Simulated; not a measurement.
## BN, element substitutions

Take BN in the zinc blende structure (space group F-43m, No. 216) as the base.

```yaml
crystal:
  lattice:
    - [0.00000, 1.80285, 1.80285]
    - [1.80285, 0.00000, 1.80285]
    - [1.80285, 1.80285, 0.00000]
  atoms:
    - { symbol: N, position: [0.75000, 0.75000, 0.75000] }
    - { symbol: B, position: [0.00000, 0.00000, 0.00000] }
```

Each row replaces one element on all its sites; cell and atoms are relaxed.

Levels (PAW): PBEsol (420 eV, without spin-orbit coupling); r2SCAN (500 eV, no spin-orbit coupling).

Band gaps by level, all at the geometries relaxed with PBEsol:

```
case     PBEsol   r2SCAN
------  -------  -------
base    4.30 eV  5.01 eV
N → I      zero  0.15 eV
N → Bi  0.45 eV  0.54 eV
```

Single points use the geometry relaxed with PBEsol. With Bi and I present, leaving out spin-orbit coupling can change the band edges. No phonon test of stability was made. As relaxed here, BI and BiB are hypothetical phases, not in the database extracts checked. The final runs are not spin-polarised. The zero or small gap of BI can change with the level of theory.
